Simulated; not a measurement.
## Unnamed-code run on NiSi2 (I4mm, 3 atoms in the cell): self-consistent single point

Computed with PBE (plane waves, PAW; the unnamed code).

The input file:

Unnamed-code input:
```yaml
crystal:
  lattice:
    - [0.00000000, 2.69688500, 2.69688500]
    - [2.69688500, 0.00000000, 2.69688500]
    - [2.69688500, 2.69688500, 0.00000000]
  atoms:
    - { symbol: Si, position: [0.25000000, 0.25000000, 0.25000000] }
    - { symbol: Si, position: [0.75000000, 0.75000000, 0.75000000] }
    - { symbol: Ni, position: [0.00927000, 0.00927000, -0.00927000] }
basis:
  ecutwfc: 30.9 Ry
kpoints:
  mp_grid: { grid: [11, 11, 11] }
hamiltonian:
  xc: pbe
  pseudopotentials: { kind: paw }
scf:
  occupations: { method: gaussian, width: 0.0073 Ry }
output:
  forces: true
  eigenvalues: true
  stress: true
```

Log, with long lists cut:

```
WARN dft: RAYON_NUM_THREADS=1 ignored (pool sized by the plan → 1); use --threads N
Pseudopotentials: kind: paw
Pseudopotential: Si, paw, valence charge 4
Pseudopotential: Ni, paw, valence charge 18
Crystal: 3 atoms, lattice volume = 39.230 Å³
Basis set: ecut = 420.4159175005146 eV, 749 PW (Γ), exchange–correlation on 54×54×54 points (8 copies of the dense FFT grid, shifted against one another)
Bands: 17, of which v1, the nominal top of the filled ones, is band 13 counted from 1 (12 counted from 0)
Symmetry: 8 space group operations
Space group: I4mm (ITA 107), of the structure as read, at distance tolerance 3.4e-5 Å
k-points: 126 of 1331 (time reversal used)
Initial density: superposition of atomic densities (neutral atoms: chi_scale 0, normalization atom), corrected by the library's trained network
Initial wavefunctions: pseudopotential atomic-orbital guess
Eigensolver: davidson
Functional: x = pbe(κ = 0.804, μ = 0.2195149727645171), c = pbe(β = 0.06672455060314922)
SCF iter   1: F=—  HF=-7112.380030 eV  |F-HF|=—  |Δ(HF+E_count)|=         —  Δρ=1.13e-2  dr2=3.56e-2  ethr=1.77e-3  ⟨swp⟩=5.0  Hψ=10914  notcnv=0
all-band conjugate gradients solve this SCF's bands
preconditioner: auto → Kerker (q_TF=auto, 2.548 Å⁻¹)
SCF iter   2: F=—  HF=-7112.377227 eV  |F-HF|=—  |Δ(HF+E_count)|=   2.80e-3  Δρ=3.44e-3  dr2=4.31e-3  ethr=1.37e-4  ⟨swp⟩=1.8  Hψ=3304  notcnv=0
SCF iter   3: F=—  HF=-7112.376804 eV  |F-HF|=—  |Δ(HF+E_count)|=   4.24e-4  Δρ=9.35e-4  dr2=4.13e-4  ethr=1.66e-5  ⟨swp⟩=1.0  Hψ=2135  notcnv=0
SCF iter   4: F=—  HF=-7112.376812 eV  |F-HF|=—  |Δ(HF+E_count)|=   8.56e-6  Δρ=2.94e-4  dr2=3.23e-5  ethr=1.59e-6  ⟨swp⟩=2.7  Hψ=3367  notcnv=0
SCF iter   5: F=—  HF=-7112.376825 eV  |F-HF|=—  |Δ(HF+E_count)|=   1.22e-5  Δρ=8.40e-5  dr2=4.47e-6  ethr=1.24e-7  ⟨swp⟩=2.1  Hψ=2601  notcnv=0
SCF iter   6: F=—  HF=-7112.376827 eV  |F-HF|=—  |Δ(HF+E_count)|=   2.70e-6  Δρ=2.18e-5  dr2=3.42e-7  ethr=1.72e-8  ⟨swp⟩=2.4  Hψ=3256  notcnv=0
SCF iter   7: F=-7112.376827 eV  HF=-7112.376827 eV  |F-HF|=5.18e-8  |Δ(HF+E_count)|=   8.50e-8  Δρ=1.37e-5  dr2=7.04e-8  ethr=3.85e-10  ⟨swp⟩=6.0  Hψ=10321  notcnv=0
SCF 1 converged in 7 iterations: F = -7112.376827 eV  dr2 = 7.04e-8
SCF converged after 7 iterations
Free energy (F): -7112.376827 eV
Harris-Foulkes:  -7112.376827 eV  (|F-HF|=5.18e-8)
Internal energy: -7112.371626 eV  (E = F + TS)
E sigma→0 (E₀):  -7112.374227 eV
Entropy (-TS):   -0.005201 eV (-1.734 meV/atom)
Fermi energy:    13.421403 eV
--- Per-component energies (eV) ---
  E_band       = -341.990549
  E_kinetic    = 371.188786
  E_local      = -4897.296163  (includes V_loc(G=0)·N_el)
  E_nonlocal   = 679.366274
  E_hartree    = 2118.488578
  E_xc         = -199.647288
  E_vxc        = -208.989296  (∫ρ·V_xc dr)
  E_paw        = -2651.168187  (= ΣΔE_a)
  E_vpaw       = -523.213717  (= ΣTr[D̂ρ^β])
  E_aug_tail   = 0.000475  (compensation charges beyond the density's cutoff)
  E_ewald      = -2533.304101
  E_smearing   = -0.005201  (= −TS)
  E_closure    = 0.000000  (closes the sum)
  Σ components = -7112.376827   (vs F -7112.376827, Δ=0.00e0)
--- Forces (eV/Å), atoms counted from 1 ---
  atom   1  Si    -0.00000000    -0.00000000     0.26001054
  atom   2  Si     0.00000000     0.00000000     0.26001054
  atom   3  Ni     0.00000000     0.00000000    -0.52004581
  max |Σ_I F_I| component: 2.47e-5 eV/Å
--- Stress (GPa, compression-positive) ---
        4.642161       0.000000       0.000000
        0.000000       4.642161       0.000000
        0.000000       0.000000       4.482132
  P = ⅓ Tr σ = 4.5888 GPa (45.888 kbar)
  The stress holds the Pulay correction. Without it, at fixed plane waves, as pw.x and ABINIT print it: P = 4.5414 GPa
--- Band table (eV; the first three rows and the last of 126) ---
  k-point 0: bands = ["-91.2564", "-51.6540", "-51.6540", "-51.6514", "-0.5356", "8.1394", "8.1456", "8.1456", "9.8526", "9.8553", "13.1448", "15.1005", "15.1005", "15.1393", "15.6519", "15.6734", "15.6734"]
  k-point 1: bands = ["-91.2564", "-51.6541", "-51.6540", "-51.6515", "-0.4123", "7.8936", "8.1818", "8.1849", "9.8292", "9.8321", "12.9212", "14.0736", "14.5313", "14.5622", "16.2382", "16.2395", "17.0240"]
  k-point 2: bands = ["-91.2564", "-51.6542", "-51.6541", "-51.6516", "-0.0451", "7.2003", "8.2876", "8.2904", "9.7831", "9.7863", "11.7590", "13.7836", "13.7992", "14.2130", "16.2633", "16.2635", "17.2969"]
  k-point 125: bands = ["-91.2564", "-51.6544", "-51.6544", "-51.6524", "3.5546", "5.3584", "5.8242", "8.5608", "8.8321", "9.7550", "9.7978", "10.1733", "10.3288", "13.1650", "15.0717", "20.0293", "21.4006"]
```

The run converged in 7 iterations.

The starting cell has typed, rounded lattice constants, without a prior relaxation at this level. Its lattice was rescaled by up to half a per cent. One atom was moved a little off its site on purpose. Spin polarisation is off. With a pressure of about 5 GPa the cell is away from its equilibrium volume at this level. The unnamed code's pressure includes its estimate of the finite-basis (Pulay) stress.
